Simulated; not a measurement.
BaTiO3: pressure series

Base system: BaTiO3 (space group R3m, No. 160; a = 5.635 Å, c = 6.926 Å (hexagonal axes)).

Cell and atoms are relaxed at each pressure.

Levels (PAW, earlier PAW set): PBEsol (420 eV, no SOC); HSE06 (420 eV, no SOC); PBEsol+SOC (420 eV, noncollinear with spin-orbit coupling).

Band gaps by level, all at the geometries relaxed with PBEsol:

```
case               PBEsol    HSE06  PBEsol+SOC
----------------  -------  -------  ----------
base              2.32 eV  3.81 eV     2.31 eV
pressure −2 GPa   2.44 eV  3.93 eV     2.43 eV
pressure 0.7 GPa  2.28 eV  3.77 eV     2.27 eV
pressure 1.5 GPa  2.24 eV  3.73 eV     2.23 eV
pressure 3 GPa    2.17 eV      ___     2.16 eV
pressure 5 GPa    2.08 eV  3.57 eV     2.07 eV
pressure 7.5 GPa  1.99 eV      ___     1.98 eV
pressure 10 GPa   1.92 eV  3.40 eV           -
```

**Question.** The entries marked ___ are withheld; estimate them.

**Answer.** 
- pressure 3 GPa, HSE06: 3.66 eV
- pressure 7.5 GPa, HSE06: 3.48 eV

Single points use the geometry relaxed with PBEsol. The hybrid gap comes from the SCF mesh plus the semilocal run's edge points and a few special points and is an upper bound. Differences between runs with and without spin-orbit coupling are approximate. Load acts through the strain it causes; cell and atoms are relaxed under it. Whether these cells are dynamically stable was not tested. No other phases were tried under pressure. The runs without spin-orbit coupling are not spin-polarised. This is not the structure that BaTiO3 has at room temperature and ambient pressure.
